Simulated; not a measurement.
**TaS2 (P6₃/mmc, No. 194; undistorted form, which takes a superstructure on cooling)**

All values below come from PBE-D3(BJ) (PAW).

Cell: relaxed at this level.

```json
{
  "interlayer_binding_energy": "35.9 meV/Å²",
  "layer_repeat_distance": "5.868 Å"
}
```

Spin–orbit coupling is not included.

The result took very roughly 4 core-minutes.

The program is a quantum-chemistry and plane-wave code.
